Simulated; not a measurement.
Results of LDA (plane waves, PAW) for PbI2 (P3m1, No. 156).

Numerical settings: plane-wave cutoff 500 eV, 12×12×2 k mesh (along the axes of the cell as run), gaussian smearing 0.02 eV, scalar-relativistic PAW data made under PBE.

Cell (relaxed at this level):

```
PbI2
1.0
    4.46489     0.00000     0.00000
   -2.23244     3.86670     0.00000
    0.00000     0.00000    20.44303
Pb I
3 6
Cartesian
  0.00000   0.00000  13.62850
  0.00000   2.57780   6.80526
  0.00000   2.57780   0.00891
  2.23244   1.28890   8.67009
  2.23244   1.28890   1.87549
  0.00000   2.57780  11.76298
  0.00000   0.00000  18.58696
  0.00000   0.00000   4.93940
  2.23244   1.28890  15.49432
```

Estimate the band gap that the calculation returns.


- band gap = 1.92 eV (on the SCF k mesh)

Note: the volume lies 6 % below that of the published cell.

Spin–orbit coupling is not included; with these elements it can move the gap by several tenths of an eV or more.

It cost roughly 8 core-minutes of CPU time.
